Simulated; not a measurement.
# MnP-type NiSi (1 0 0) on silicon (0 0 1), Al on 3 of 6 substrate sites at each interface (film strained to the substrate, faces as cut)

A periodic stack without vacuum, MnP-type NiSi (1 0 0) on silicon (0 0 1), Al on 3 of 6 substrate sites at each interface (film strained to the substrate, faces as cut): substrate slab Si66Al6, film Ni40Si30, surface cells [[0, -1], [6, 2]] and [[0, -1], [5, -1]], film strained by -2.6 and -2.4 %, faces Si/Si and Ni/Ni as cut (like faces can put a slab off its formula).

The start was prepared with a machine-learned potential, and the result is one local minimum, with the in-plane cell held and forces under 0.04 eV/Å; the film can end far from its bulk form.

The numbers are results of PBE (plane waves to 420 eV, PAW), not measurements. No spin–orbit coupling; the runs are not spin-polarised; PBE gaps are too small against experiment. Its k-point mesh 5×2×1, Fermi–Dirac width 0.05 eV.

```
Property                                                                                    Value
--------------------------------------------------------------------------------  ---------------
interface area                                                                            89.8 Å²
period                                                                                    25.41 Å
gaps between the outermost planes at the two interfaces                           0.75 and 0.72 Å
Ni–Si contacts across the interfaces within 1.22 times the sum of covalent radii  31, mean 2.42 Å
Al–Ni contacts across the interfaces within 1.22 times the sum of covalent radii  18, mean 2.43 Å
Al–Si contacts across the interfaces within 1.22 times the sum of covalent radii   6, mean 2.66 Å
Si–Si contacts across the interfaces within 1.22 times the sum of covalent radii   4, mean 2.57 Å
hole barrier (PBE)                                                                        0.20 eV
electron barrier (PBE)                                                                    0.41 eV
```

```yaml
crystal:
  lattice:
    - [5.46974, -0.00018, -0.09234]
    - [5.46734, 16.40811, -0.34938]
    - [-0.93370, 1.85262, 25.40663]
  atoms:
    - { symbol: Si, position: [0.99359, 0.96006, 0.07182] }
    - { symbol: Si, position: [0.32511, 0.13564, 0.06388] }
    - { symbol: Si, position: [0.66318, 0.32455, 0.07023] }
    - { symbol: Si, position: [0.99863, 0.48113, 0.07085] }
    - { symbol: Si, position: [0.32692, 0.62436, 0.07441] }
    - { symbol: Si, position: [0.65618, 0.80636, 0.07315] }
    - { symbol: Al, position: [0.95311, 0.09404, 0.02961] }
    - { symbol: Al, position: [0.49673, 0.23253, 0.02004] }
    - { symbol: Si, position: [0.61435, 0.45974, 0.03136] }
    - { symbol: Al, position: [0.98324, 0.59879, 0.01096] }
    - { symbol: Si, position: [0.44605, 0.72626, 0.03031] }
    - { symbol: Si, position: [0.91340, 0.85968, 0.01955] }
    - { symbol: Si, position: [0.53035, 0.96549, 0.18074] }
    - { symbol: Si, position: [0.85700, 0.13230, 0.17322] }
    - { symbol: Si, position: [0.19278, 0.29614, 0.17765] }
    - { symbol: Si, position: [0.52543, 0.46234, 0.18131] }
    - { symbol: Si, position: [0.86029, 0.63062, 0.18146] }
    - { symbol: Si, position: [0.20020, 0.79523, 0.17847] }
    - { symbol: Si, position: [0.67068, 0.04908, 0.12170] }
    - { symbol: Si, position: [0.01255, 0.22152, 0.11895] }
    - { symbol: Si, position: [0.33789, 0.38722, 0.12546] }
    - { symbol: Si, position: [0.68535, 0.54816, 0.12922] }
    - { symbol: Si, position: [0.01147, 0.71501, 0.12521] }
    - { symbol: Si, position: [0.35262, 0.88643, 0.12764] }
    - { symbol: Si, position: [0.06724, 0.95449, 0.28561] }
    - { symbol: Si, position: [0.39588, 0.12110, 0.28500] }
    - { symbol: Si, position: [0.73053, 0.28540, 0.28553] }
    - { symbol: Si, position: [0.06397, 0.45362, 0.28645] }
    - { symbol: Si, position: [0.39742, 0.62128, 0.28861] }
    - { symbol: Si, position: [0.73201, 0.78817, 0.28712] }
    - { symbol: Si, position: [0.20373, 0.04520, 0.23082] }
    - { symbol: Si, position: [0.54787, 0.20781, 0.23017] }
    - { symbol: Si, position: [0.87995, 0.37365, 0.23288] }
    - { symbol: Si, position: [0.21435, 0.54296, 0.23449] }
    - { symbol: Si, position: [0.54546, 0.70903, 0.23449] }
    - { symbol: Si, position: [0.88327, 0.87483, 0.23250] }
    - { symbol: Si, position: [0.60816, 0.94269, 0.39380] }
    - { symbol: Si, position: [0.92998, 0.11082, 0.39239] }
    - { symbol: Si, position: [0.26431, 0.27747, 0.39361] }
    - { symbol: Si, position: [0.60404, 0.44240, 0.39271] }
    - { symbol: Si, position: [0.93027, 0.61384, 0.39473] }
    - { symbol: Si, position: [0.26693, 0.77956, 0.39671] }
    - { symbol: Si, position: [0.74721, 0.03179, 0.33873] }
    - { symbol: Si, position: [0.08168, 0.19885, 0.33938] }
    - { symbol: Si, position: [0.41578, 0.36444, 0.33930] }
    - { symbol: Si, position: [0.75250, 0.53259, 0.34096] }
    - { symbol: Si, position: [0.08194, 0.70148, 0.34184] }
    - { symbol: Si, position: [0.41629, 0.86606, 0.34073] }
    - { symbol: Si, position: [0.14003, 0.94064, 0.50343] }
    - { symbol: Si, position: [0.46608, 0.09706, 0.49898] }
    - { symbol: Si, position: [0.79948, 0.26549, 0.50209] }
    - { symbol: Si, position: [0.13492, 0.43961, 0.49738] }
    - { symbol: Si, position: [0.47299, 0.59822, 0.50169] }
    - { symbol: Si, position: [0.80001, 0.77079, 0.50731] }
    - { symbol: Si, position: [0.28454, 0.02168, 0.44419] }
    - { symbol: Si, position: [0.61433, 0.18825, 0.44689] }
    - { symbol: Si, position: [0.95084, 0.35513, 0.44817] }
    - { symbol: Si, position: [0.29032, 0.52427, 0.44435] }
    - { symbol: Si, position: [0.61966, 0.69124, 0.45092] }
    - { symbol: Si, position: [0.95293, 0.85795, 0.45180] }
    - { symbol: Al, position: [0.88183, 0.88617, 0.59666] }
    - { symbol: Al, position: [0.85477, 0.13088, 0.61759] }
    - { symbol: Si, position: [0.29439, 0.26409, 0.59756] }
    - { symbol: Al, position: [0.80743, 0.38701, 0.59983] }
    - { symbol: Si, position: [0.92808, 0.60905, 0.60850] }
    - { symbol: Si, position: [0.32357, 0.76024, 0.60817] }
    - { symbol: Si, position: [0.82450, 0.02464, 0.55606] }
    - { symbol: Si, position: [0.14741, 0.16747, 0.55358] }
    - { symbol: Si, position: [0.47026, 0.35009, 0.55156] }
    - { symbol: Si, position: [0.83170, 0.51275, 0.55466] }
    - { symbol: Si, position: [0.16356, 0.67413, 0.55648] }
    - { symbol: Si, position: [0.47695, 0.85372, 0.56184] }
    - { symbol: Ni, position: [0.22787, 0.09927, 0.75048] }
    - { symbol: Ni, position: [0.01578, 0.30853, 0.76387] }
    - { symbol: Ni, position: [0.82837, 0.50439, 0.76262] }
    - { symbol: Ni, position: [0.64108, 0.68751, 0.76290] }
    - { symbol: Ni, position: [0.42282, 0.90899, 0.75427] }
    - { symbol: Ni, position: [0.29039, 0.13091, 0.64721] }
    - { symbol: Ni, position: [0.10463, 0.31750, 0.66873] }
    - { symbol: Ni, position: [0.94068, 0.48747, 0.64958] }
    - { symbol: Ni, position: [0.71510, 0.70945, 0.65991] }
    - { symbol: Ni, position: [0.53606, 0.89327, 0.65306] }
    - { symbol: Ni, position: [0.79297, 0.00745, 0.65004] }
    - { symbol: Ni, position: [0.56943, 0.22485, 0.66953] }
    - { symbol: Ni, position: [0.42773, 0.38431, 0.64779] }
    - { symbol: Ni, position: [0.23085, 0.64499, 0.65591] }
    - { symbol: Ni, position: [0.02252, 0.79645, 0.67006] }
    - { symbol: Ni, position: [0.96185, 0.00450, 0.75199] }
    - { symbol: Ni, position: [0.75135, 0.19798, 0.76490] }
    - { symbol: Ni, position: [0.53850, 0.41670, 0.77170] }
    - { symbol: Ni, position: [0.36604, 0.58688, 0.75818] }
    - { symbol: Ni, position: [0.15092, 0.80009, 0.76754] }
    - { symbol: Si, position: [0.60744, 0.10453, 0.71454] }
    - { symbol: Si, position: [0.41352, 0.31738, 0.73193] }
    - { symbol: Si, position: [0.28676, 0.50839, 0.68860] }
    - { symbol: Si, position: [0.01949, 0.69651, 0.73016] }
    - { symbol: Si, position: [0.81884, 0.90426, 0.71830] }
    - { symbol: Si, position: [0.22056, 0.00778, 0.67695] }
    - { symbol: Si, position: [0.98105, 0.21455, 0.69611] }
    - { symbol: Si, position: [0.76006, 0.40966, 0.69891] }
    - { symbol: Si, position: [0.65040, 0.59237, 0.68960] }
    - { symbol: Si, position: [0.41263, 0.80165, 0.70215] }
    - { symbol: Ni, position: [0.28761, 0.09238, 0.96820] }
    - { symbol: Ni, position: [0.10035, 0.27134, 0.96161] }
    - { symbol: Ni, position: [0.91006, 0.47763, 0.97601] }
    - { symbol: Ni, position: [0.66409, 0.70037, 0.95816] }
    - { symbol: Ni, position: [0.51965, 0.86862, 0.97277] }
    - { symbol: Ni, position: [0.40222, 0.08108, 0.86433] }
    - { symbol: Ni, position: [0.17395, 0.29596, 0.85853] }
    - { symbol: Ni, position: [0.99707, 0.49168, 0.87533] }
    - { symbol: Ni, position: [0.78881, 0.68846, 0.86299] }
    - { symbol: Ni, position: [0.57314, 0.90539, 0.85495] }
    - { symbol: Ni, position: [0.86245, 0.99682, 0.86749] }
    - { symbol: Ni, position: [0.67015, 0.18285, 0.86217] }
    - { symbol: Ni, position: [0.46008, 0.39760, 0.87374] }
    - { symbol: Ni, position: [0.26767, 0.58859, 0.87993] }
    - { symbol: Ni, position: [0.05584, 0.79582, 0.86329] }
    - { symbol: Ni, position: [0.02543, 0.97016, 0.97740] }
    - { symbol: Ni, position: [0.81473, 0.18723, 0.95863] }
    - { symbol: Ni, position: [0.63369, 0.35762, 0.97609] }
    - { symbol: Ni, position: [0.41960, 0.59041, 0.98263] }
    - { symbol: Ni, position: [0.19977, 0.79609, 0.96099] }
    - { symbol: Si, position: [0.68635, 0.08150, 0.93786] }
    - { symbol: Si, position: [0.46205, 0.28018, 0.92486] }
    - { symbol: Si, position: [0.30249, 0.48018, 0.94766] }
    - { symbol: Si, position: [0.06661, 0.69421, 0.93451] }
    - { symbol: Si, position: [0.84066, 0.89299, 0.92614] }
    - { symbol: Si, position: [0.00345, 0.08964, 0.82315] }
    - { symbol: Si, position: [0.75713, 0.29790, 0.82948] }
    - { symbol: Si, position: [0.59138, 0.50242, 0.83538] }
    - { symbol: Si, position: [0.37493, 0.68638, 0.82905] }
    - { symbol: Si, position: [0.16754, 0.90418, 0.82364] }
    - { symbol: Si, position: [0.28301, 0.98344, 0.91394] }
    - { symbol: Si, position: [0.08900, 0.18378, 0.89691] }
    - { symbol: Si, position: [0.87647, 0.38489, 0.91131] }
    - { symbol: Si, position: [0.67483, 0.58802, 0.91242] }
    - { symbol: Si, position: [0.46607, 0.80038, 0.89497] }
    - { symbol: Si, position: [0.58915, 0.00440, 0.79188] }
    - { symbol: Si, position: [0.35751, 0.19373, 0.79660] }
    - { symbol: Si, position: [0.16593, 0.40697, 0.80285] }
    - { symbol: Si, position: [0.00753, 0.58896, 0.80446] }
    - { symbol: Si, position: [0.75004, 0.79814, 0.79691] }
```
